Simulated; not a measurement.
Results of HSE06 (PAW) for rock-salt LaN.

Run with plane-wave cutoff 460 eV, 8×8×8 k mesh, Fermi–Dirac smearing 0.01 eV, scalar-relativistic PAW data made under PBE.

Cell (measured lattice):

```cif
data_LaN
_chemical_formula_sum 'La1 N1'
_space_group_name_H-M_alt 'P 1'
_space_group_IT_number 1
_cell_length_a 3.75120
_cell_length_b 3.75120
_cell_length_c 3.75120
_cell_angle_alpha 60.000
_cell_angle_beta 60.000
_cell_angle_gamma 60.000
loop_
_space_group_symop_operation_xyz
  'x, y, z'
loop_
_atom_site_label
_atom_site_type_symbol
_atom_site_fract_x
_atom_site_fract_y
_atom_site_fract_z
_atom_site_occupancy
La1 La 0.00000 0.00000 0.00000 1
N1 N 0.50000 0.50000 0.50000 1
```

Task: What does this level give for the band gap and direct gap at Γ?

Result: 
* **band gap**: 0.79 eV (on the SCF k mesh)
* **direct gap at Γ**: 4.10 eV

Note: cell and atoms aren't relaxed at this level (pressure -1.3 GPa).

Spin–orbit coupling is not included.

Computing time: about 2.6 core-minutes (a rough figure).
